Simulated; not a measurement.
# C (diamond structure), cut as [100] wire, round, 0.68 nm across, 4 periods a cell, H-ended

Computed with PBE, support functions at accuracy medium on the grid of 420 eV (PAW).

Basis: localised support functions (accuracy medium) on a full density matrix. k-points: zone centre alone; occupations: fixed; spin polarisation not allowed. Scalar-relativistic, no spin-orbit coupling.

 The period along the axis is held at the bulk value.

Levels round the gap, from the highest filled one. The participation number counts the atoms that a level spreads over, the last column its weight on the ending and the atoms that carry it.

| level | E (eV) | participation number | weight |
|---|---|---|---|
| filled, level 209 | (withheld) | 70 | 0.49 |
| filled, level 210 | -0.81 | 68 | 0.64 |
| filled, level 211 | -0.70 | 65 | 0.48 |
| filled, level 212 | -0.70 | 65 | 0.48 |
| filled, level 213 | -0.51 | 81 | 0.52 |
| filled, level 214 | -0.51 | 81 | 0.52 |
| filled, level 215 | -0.16 | 82 | 0.47 |
| filled, level 216 | 0.00 | 88 | 0.50 |
| empty, level 217 | (withheld) | 76 | 0.98 |

Question: Some entries are withheld; supply them.

Answer: 
- empty, level 217, E (eV): 3.57
- filled, level 209, E (eV): -0.82
